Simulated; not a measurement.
Some atoms of an NVE trajectory of NiSi2 (fluorite type), cell Si64Ni32, with the crystal as the starting point [in the run: it stayed crystalline; mean temperature 302 K (target 300 K); density 4.65 g/cm³, volume +4 % from the start crystal's]; time step 2.0 fs, velocity Verlet. Method: PBE (plane waves, PAW). On the run's last frame a denser k-mesh moved the forces by 0.052 eV/Å rms, the static pressure by -0.06 GPa and the free energy by -6 meV/atom, which is about how far such values are converged.

```csv
atom,mass (u),x y z (Å),v (Å/fs),F (eV/Å)
Si2,28.085,1.47606 1.30265 3.87370,0.002594 -0.002832 -0.001910,0.4119 0.5162 -0.2622
Ni21,58.693,0.22730 -0.01825 5.27767,0.001694 -0.000278 -0.002051,-0.6634 0.1967 -0.8403
Si26,28.085,1.43537 6.76642 3.85476,-0.001197 -0.000314 0.004993,0.1329 0.3801 -0.5346
Ni34,58.693,0.19534 8.21705 2.35098,0.000990 -0.000805 -0.002540,0.0579 0.4021 0.5819
Ni36,58.693,2.80988 8.23467 -0.34710,-0.000570 0.003401 0.000698,0.7075 -0.0249 0.4258
Si51,28.085,7.08035 1.39788 0.99150,0.003668 0.005757 0.002002,-0.0036 -0.0473 0.1384
Ni58,58.693,5.76127 2.68649 2.36250,-0.001133 0.000912 -0.001017,-0.1491 0.7696 0.3447
Si79,28.085,9.73621 6.82600 3.76870,0.003610 -0.003817 0.007166,0.1390 0.5554 0.2548
```

Give their positions one step later.

x' = x + vΔt + FΔt²/(2m), with 1 eV/(Å·u) = 0.0096485 Å/fs².
```json
[
 {"atom": "Si2", "x' y' z' (Å)": "1.48153 1.29734 3.86970"},
 {"atom": "Ni21", "x' y' z' (Å)": "0.23047 -0.01874 5.27330"},
 {"atom": "Si26", "x' y' z' (Å)": "1.43307 6.76606 3.86438"},
 {"atom": "Ni34", "x' y' z' (Å)": "0.19734 8.21557 2.34609"},
 {"atom": "Ni36", "x' y' z' (Å)": "2.80897 8.24147 -0.34556"},
 {"atom": "Si51", "x' y' z' (Å)": "7.08768 1.40936 0.99560"},
 {"atom": "Ni58", "x' y' z' (Å)": "5.75895 2.68856 2.36058"},
 {"atom": "Si79", "x' y' z' (Å)": "9.74352 6.81875 3.78321"}
]
```
